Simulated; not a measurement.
The parent structure is AlAs in the zinc blende structure (space group F-43m, No. 216; a = 5.675 Å). Axes: x, y, z lie along the cube axes.

It is then changed as follows: biaxial strain +3.74 %, plane normal [001], relaxed out of plane (Cartesian); in-plane vectors clamped, the third vector and the atoms free.

Levels (PAW): PBEsol (420 eV, no spin-orbit coupling); r2SCAN (500 eV, scalar-relativistic without spin-orbit coupling); HSE06 (420 eV, no spin-orbit coupling).

At the geometry relaxed with PBEsol, these levels gave the following band gaps, in shuffled order: (a) 1.40 eV, (b) 1.68 eV, (c) 0.97 eV.

Q: Match each gap to its level.

A: (a) r2SCAN; (b) HSE06; (c) PBEsol.

Single points use the geometry relaxed with PBEsol. HSE06 was sampled on its mesh, a few special points and the semilocal edge points, so its gap is an upper bound. Stability against distortions was not tested.
